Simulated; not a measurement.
Base system: GaN in the zinc blende structure (space group F-43m, No. 216; a = 4.4981 Å).

Now apply this change: full substitution N → Sb; the structure is relaxed again.

Levels (PAW): PBEsol (420 eV, scalar-relativistic without spin-orbit coupling); r2SCAN (500 eV, spin-orbit coupling left out).

The geometry is relaxed with PBEsol.

| Item | Result |
|---|---|
| PBEsol band gap | zero |
| PBEsol pressure | 0.0 GPa |

**Question.** What does r2SCAN give at this geometry for the hole mass, band gap, pressure and electron mass?

**Answer.** The hole mass (degenerate bands, along [100]) is 0.026, 0.26, 0.26 mₑ (at Γ); the band gap becomes 0.49 eV (PBEsol: zero); the pressure goes from zero to 0.6 GPa; the electron mass comes out as 0.027 mₑ (at Γ).

Single points use the geometry relaxed with PBEsol. Their cutoffs differ, which shifts pressures a little. With Sb present, leaving out spin-orbit coupling can change the band edges. Effective masses come from finite differences of ±0.01 Å⁻¹. No phonon test of stability was made. The final runs are not spin-polarised. This is not the structure that GaN has at room temperature and ambient pressure. The zero or small gap of GaSb can change with the level of theory.
